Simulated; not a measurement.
Data:

```
CELL_PARAMETERS angstrom
      3.88708     0.00000     0.00000
      0.00000     3.88708     0.00000
      0.00000     0.00000     3.88708
ATOMIC_POSITIONS crystal
  Sr 0.50000 0.50000 0.50000
  Hg 0.00000 0.00000 0.00000
```

No spin polarisation.

Method: Kohn–Sham DFT with the PBEsol functional, run with PAW and 420 eV plane waves, spin-orbit coupling left out. k-mesh 12×12×12 (Γ-centred); smearing 0.05 eV (Fermi–Dirac).

Estimate the pressure.

0.8 GPa.

What band gap does the calculation give?

Zero.

Estimate the space group.

Pm-3m (No. 221).

The cells carry an imposed strain or load. Stability against distortions was not tested. The cell was made from SrHg in the CsCl type structure (space group Pm-3m, No. 221) by this change: isotropic strain −0.81 %.
